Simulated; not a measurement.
The parent structure is ZnGeP₂ in the chalcopyrite structure (space group I-42d, No. 122; a = 5.374 Å, c = 10.625 Å). Axes: x, y, z lie along a, b, c of the conventional cell.

Computed with LDA, no SOC.

Modification: the cell is stretched by 2.25 % along z with no lateral relaxation, atoms relaxed at fixed cell.

Question: Predict the stress tensor and what it implies for the stiffness.

Answer: Stress of the strained cell less that of the base (GPa, compression positive):
```
  -1.32    0.00    0.00
   0.00   -1.32    0.00
   0.00    0.00   -3.03
```

Then −Δσ_ii/ε with ε = 0.0225 gives secant stiffness values (nonlinear terms included at this strain): C33 ≈ 135 GPa, C13 ≈ 59 GPa and C23 ≈ 59 GPa.

As a check, the harmonic strain energy −½ V₀ Δσ:ε is 4.1 meV/atom; the computed energy rise is 4.1 meV/atom.

Stability against distortions was not tested.
